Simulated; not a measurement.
A structure of (Si,Sn) alloy cell Sn41Si13 (diamond start) off equilibrium:

```yaml
crystal:
  lattice:
    - [-0.03618, 9.33307, 9.42573]
    - [9.41966, 0.30262, 9.09012]
    - [9.53828, 9.10353, 0.19033]
  atoms:
    - { symbol: Sn, position: [0.07939, 0.97649, 0.03049] }
    - { symbol: Sn, position: [0.99055, 0.06877, 0.29107] }
    - { symbol: Sn, position: [0.90299, 0.93032, 0.70494] }
    - { symbol: Sn, position: [0.99733, 0.33206, 0.02446] }
    - { symbol: Sn, position: [0.88131, 0.32934, 0.43596] }
    - { symbol: Si, position: [0.94520, 0.35206, 0.60782] }
    - { symbol: Sn, position: [0.02202, 0.66323, 0.03567] }
    - { symbol: Sn, position: [0.15732, 0.58298, 0.29573] }
    - { symbol: Si, position: [0.97710, 0.62976, 0.64350] }
    - { symbol: Sn, position: [0.47820, 0.99065, 0.88622] }
    - { symbol: Sn, position: [0.23294, 0.01727, 0.42864] }
    - { symbol: Sn, position: [0.25944, 0.06700, 0.75106] }
    - { symbol: Si, position: [0.36162, 0.31520, 0.08395] }
    - { symbol: Sn, position: [0.29044, 0.21385, 0.45440] }
    - { symbol: Sn, position: [0.26627, 0.31551, 0.81903] }
    - { symbol: Sn, position: [0.38784, 0.67026, 0.92128] }
    - { symbol: Sn, position: [0.36919, 0.69612, 0.23603] }
    - { symbol: Sn, position: [0.30006, 0.70826, 0.58852] }
    - { symbol: Sn, position: [0.78494, 0.91019, 0.01851] }
    - { symbol: Si, position: [0.75578, 0.98711, 0.28191] }
    - { symbol: Sn, position: [0.69896, 0.96607, 0.61365] }
    - { symbol: Sn, position: [0.71295, 0.29252, 0.96939] }
    - { symbol: Sn, position: [0.63754, 0.34918, 0.28580] }
    - { symbol: Si, position: [0.57833, 0.39936, 0.70068] }
    - { symbol: Sn, position: [0.70590, 0.64713, 0.92429] }
    - { symbol: Sn, position: [0.72438, 0.67665, 0.36883] }
    - { symbol: Sn, position: [0.52624, 0.81035, 0.63386] }
    - { symbol: Sn, position: [0.24301, 0.08689, 0.07546] }
    - { symbol: Si, position: [0.99723, 0.08365, 0.47719] }
    - { symbol: Sn, position: [0.95756, 0.11291, 0.76928] }
    - { symbol: Sn, position: [0.12590, 0.35294, 0.19648] }
    - { symbol: Si, position: [0.08536, 0.38454, 0.40033] }
    - { symbol: Sn, position: [0.04622, 0.37785, 0.71703] }
    - { symbol: Si, position: [0.15809, 0.73507, 0.05976] }
    - { symbol: Sn, position: [0.11096, 0.77322, 0.44204] }
    - { symbol: Sn, position: [0.03672, 0.62421, 0.81036] }
    - { symbol: Sn, position: [0.48515, 0.07963, 0.09512] }
    - { symbol: Sn, position: [0.52665, 0.00129, 0.36459] }
    - { symbol: Sn, position: [0.46005, 0.20170, 0.58735] }
    - { symbol: Sn, position: [0.45664, 0.36926, 0.17618] }
    - { symbol: Sn, position: [0.29959, 0.48040, 0.51961] }
    - { symbol: Sn, position: [0.36013, 0.47371, 0.85009] }
    - { symbol: Si, position: [0.47055, 0.75624, 0.99400] }
    - { symbol: Sn, position: [0.48296, 0.79179, 0.30251] }
    - { symbol: Sn, position: [0.19946, 0.88149, 0.72516] }
    - { symbol: Si, position: [0.84398, 0.04679, 0.06032] }
    - { symbol: Si, position: [0.75785, 0.10168, 0.36869] }
    - { symbol: Sn, position: [0.66300, 0.14855, 0.79592] }
    - { symbol: Si, position: [0.76659, 0.39865, 0.04767] }
    - { symbol: Sn, position: [0.57202, 0.47364, 0.47549] }
    - { symbol: Sn, position: [0.71805, 0.50530, 0.67539] }
    - { symbol: Sn, position: [0.75394, 0.64485, 0.14496] }
    - { symbol: Sn, position: [0.88521, 0.75152, 0.40667] }
    - { symbol: Si, position: [0.76290, 0.71453, 0.67664] }
```

Level of theory: PBE (plane waves to 420 eV, PAW). Spin–orbit coupling is left out. Its k-point mesh 2×2×2 shifted by 0.5, 0.5, 0.5, Fermi–Dirac width 0.01 eV.

Task: What forces act on the atoms (eV/Å, in the order given), and what is the pressure?

Result: 
| atom | Fx | Fy | Fz |
|---|---|---|---|
| Sn1 | 0.229 | 0.169 | 0.543 |
| Sn2 | -0.473 | -0.012 | 0.233 |
| Sn3 | 0.259 | -0.029 | -0.384 |
| Sn4 | 0.038 | 0.280 | 0.501 |
| Sn5 | 0.378 | -0.327 | 0.020 |
| Si6 | -0.447 | -0.634 | 0.185 |
| Sn7 | -0.430 | 0.049 | -0.418 |
| Sn8 | 0.425 | 0.257 | 0.388 |
| Si9 | -0.157 | -0.340 | -0.044 |
| Sn10 | 0.054 | -0.391 | 0.604 |
| Sn11 | -0.199 | 0.215 | 0.384 |
| Sn12 | 0.027 | -0.062 | -0.094 |
| Si13 | -0.036 | 0.190 | 0.082 |
| Sn14 | -0.289 | 0.558 | -0.051 |
| Sn15 | 0.049 | -0.128 | 0.075 |
| Sn16 | -0.709 | 0.068 | -0.287 |
| Sn17 | 0.236 | 0.254 | -0.469 |
| Sn18 | -0.107 | -0.197 | -0.248 |
| Sn19 | 0.034 | -0.251 | -0.103 |
| Si20 | 0.165 | 0.108 | 0.369 |
| Sn21 | 0.482 | 0.351 | 0.037 |
| Sn22 | 0.116 | -0.600 | -0.108 |
| Sn23 | 0.613 | -0.164 | -0.296 |
| Si24 | 0.125 | 0.205 | -0.175 |
| Sn25 | 0.117 | 0.478 | 0.393 |
| Sn26 | 0.205 | 0.137 | -0.198 |
| Sn27 | 0.050 | 0.055 | -0.144 |
| Sn28 | 0.122 | 0.103 | -0.413 |
| Si29 | 0.060 | 0.150 | 0.099 |
| Sn30 | -0.236 | 0.285 | -0.524 |
| Sn31 | 0.198 | -0.865 | -0.368 |
| Si32 | 0.199 | -0.069 | -0.145 |
| Sn33 | -0.007 | 0.909 | 0.153 |
| Si34 | 0.076 | -0.417 | 0.071 |
| Sn35 | -0.023 | -0.115 | 0.548 |
| Sn36 | 0.416 | 0.587 | 0.206 |
| Sn37 | -0.291 | 0.419 | -0.224 |
| Sn38 | -0.272 | -0.377 | -0.311 |
| Sn39 | -0.205 | 0.188 | -0.103 |
| Sn40 | 0.150 | 0.076 | 0.328 |
| Sn41 | 0.104 | -0.308 | -0.001 |
| Sn42 | 0.216 | -0.380 | 0.098 |
| Si43 | -0.061 | -0.202 | -0.086 |
| Sn44 | 0.453 | 0.007 | 0.187 |
| Sn45 | 0.135 | 0.041 | 0.114 |
| Si46 | -0.047 | 0.064 | -0.050 |
| Si47 | -0.266 | -0.241 | -0.172 |
| Sn48 | -0.451 | 0.440 | -0.483 |
| Si49 | -0.249 | 0.063 | 0.184 |
| Sn50 | -0.397 | -0.546 | 0.260 |
| Sn51 | 0.339 | -0.011 | 0.166 |
| Sn52 | -0.253 | -0.042 | 0.051 |
| Sn53 | -0.168 | 0.334 | -0.113 |
| Si54 | -0.294 | -0.333 | -0.266 |

Pressure: -0.35 GPa.
